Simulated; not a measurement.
Cl on several surfaces, at the site that PBE finds strongest, against ½ Cl2(g): adsorption energy (eV) by functional, in the program (plane waves, PAW). All structures are PBE's; the other columns are single points with references at the same level. No spin-orbit coupling, Hubbard U or dispersion. The rows are a random draw from the class, without slabs that broke up and higher cuts of a face. Sites are named by where Cl started; it was free to slide from there in the relaxation, so a bridge in a name needn't be where it ended: on TiC it ended on top of a surface atom, and on WC it left the bridge for a site of threefold symmetry.

```tsv
system	PBE (eV)	r2SCAN (eV)
rock-salt TiC (100) (cut with C + Ti on top), bridge C-Ti, 38 Å² an adsorbate	-0.90	-1.14
fcc Ag (111), hollow Ag-Ag-Ag over Ag at depth 4.7 Å, 30 Å² an adsorbate	-1.49	?
fcc Pt (111), bridge Pt-Pt, 27 Å² an adsorbate	-1.08	-1.38
fcc Cu (100), hollow Cu-Cu-Cu-Cu over Cu at depth 1.8 Å, 26 Å² an adsorbate	-1.96	-2.38
fcc Al (111), top Al, 28 Å² an adsorbate	-2.04	-2.23
hcp Ti (0001), hollow Ti-Ti-Ti, 30 Å² an adsorbate	-3.57	-4.04
fcc Pd (111), bridge Pd-Pd, 27 Å² an adsorbate	-1.65	-2.05
hexagonal WC (0001) (cut with W on top), bridge W-W, 30 Å² an adsorbate	-2.83	-3.20
```

**Question.** Fit a straight line y = a·x + b by least squares to the 7 complete rows (x: PBE (eV); y: r2SCAN (eV)).

**Answer.** the means are x̄ = -2.0043 and ȳ = -2.3457; Σ(x − x̄)² = 5.3358 and Σ(x − x̄)(y − ȳ) = 5.6813, so a = 1.065 and b = ȳ − a·x̄ = -0.212. The largest residual is 0.154.

**Question.** What does the line predict for the withheld row, fcc Ag (111), hollow Ag-Ag-Ag over Ag at depth 4.7 Å, 30 Å² an adsorbate, and what did the calculation give?

**Answer.** the line gives -1.80; the calculation gave -1.88, a miss of -0.08, of the size of the fitted rows' scatter and rounding.

The program is a first-principles code.
